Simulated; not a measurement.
Start from Ru in the diamond structure (space group Fd-3m, No. 227; a = 5.4559 Å; a hypothetical phase, not in the database extracts checked; relaxed with 0.1 eV smearing). Axes: x, y, z lie along the cube axes.

(Cell as relaxed with PBE.)

Levels (PAW): PBE (420 eV, scalar-relativistic without spin-orbit coupling); PBEsol (420 eV, no spin-orbit coupling).

Each level relaxes its own structure.

```
base                      PBE    PBEsol
-------------------  --------  --------
volume per atom      20.30 Å³  19.59 Å³
lattice parameter a   5.456 Å   5.392 Å
band gap                 zero      zero
```

Perturbation: biaxial strain −0.25 %, plane normal [001], relaxed out of plane (Cartesian); in-plane vectors clamped, the third vector and the atoms free.

```tsv
quantity	PBE	PBEsol
out-of-plane strain	+0.45 %	[?]
shortest interatomic distance	2.362 Å	[?]
energy relative to the base (free energy F)	0.0 meV/atom	[?]
```

Given the PBE results, estimate those of PBEsol.


- out-of-plane strain, PBEsol: +0.47 %
- shortest interatomic distance, PBEsol: 2.334 Å
- energy relative to the base (free energy F), PBEsol: 0.0 meV/atom

PBE's shortest interatomic distance lies 0.028 Å above PBEsol's (1.2 %); the two agree on the energy relative to the base. Neither level is exact; PBEsol is the comparison here, not a measurement.

Stability against distortions was not tested. All final runs are without spin polarisation.
